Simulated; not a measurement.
# Response to strain in BaHfO3

Start from BaHfO$_{3}$ in the cubic perovskite structure (space group Pm-3m, No. 221; a = 4.2062 Å). Axes: x, y, z lie along the cube axes.

Strains are applied to the cell and any free atomic positions relax; under biaxial strain the out-of-plane vector relaxes too.

Level of theory: PBE, PAW, cutoff 420 eV, spin-orbit coupling left out.

```json
[
 {"biaxial strain, plane normal [111], relaxed out of plane (%)": "0", "out-of-plane strain (%)": "0.00"},
 {"biaxial strain, plane normal [111], relaxed out of plane (%)": "0.5", "out-of-plane strain (%)": "?"},
 {"biaxial strain, plane normal [111], relaxed out of plane (%)": "1", "out-of-plane strain (%)": "-0.68"},
 {"biaxial strain, plane normal [111], relaxed out of plane (%)": "1.5", "out-of-plane strain (%)": "-1.00"},
 {"biaxial strain, plane normal [111], relaxed out of plane (%)": "2", "out-of-plane strain (%)": "-1.31"},
 {"biaxial strain, plane normal [111], relaxed out of plane (%)": "2.5", "out-of-plane strain (%)": "-1.62"}
]
```

Fit ε⊥ = −νε + γε² (strains in %) to the rows shown and predict the withheld row.

Least squares on the printed values gives ν = 0.70 (the biaxial Poisson response) and γ = 0.020 (largest residual 0.00 %); this predicts -0.34 %, and the run gives -0.34 %, in agreement.

No phonon test of stability was made.
